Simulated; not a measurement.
KNbO$_{3}$ (Pm-3m), PBE with spin-orbit coupling, rigid bands: Condition of this run: functional PBE, cell relaxed with it. band gap 1.49 eV, N_c = 2.90e19 cm⁻³ and N_v = 4.67e20 cm⁻³ at 300 K, conductivity masses of 0.477 mₑ (electrons) and 2.10 mₑ (holes). Take k_BT = 0.02585 eV.

Problem. What thermal injection velocity √(2k_BT/πm) limits a ballistic channel?

Solution. 7.79e6 cm/s for electrons and 3.71e6 cm/s for holes, a ratio of √(m_h/m_e) = 2.10, for dilute carriers.

Problem. What built-in voltage has an abrupt junction with N_A = 1e17 and N_D = 1e17 cm⁻³, all dopants ionised?

Solution. V_bi = E_g/e − (k_BT/e) ln(N_c N_v/(N_A N_D)) = 1.49 − 0.02585 × 14.12 ≈ 1.1 V. It follows the computed gap one for one.

Problem. A film of it is 3 nm thick. Estimate the confinement energies in an infinite well.

Solution. ħ²π²/(2m t²) = 0.376 eV·nm²/(m/mₑ × t²) gives 87.6 meV for electrons and 19.9 meV for holes, so the gap would widen to about 1.60 eV. Finite barriers and nonparabolic bands lower this, and with several valleys or bands the heaviest mass along the normal sets the lowest level, not this average.

Rigid, parabolic bands with the computed gap; masses take one relaxation time for all states.

KNbO3 (Pm-3m): a high-temperature phase held by its symmetry.
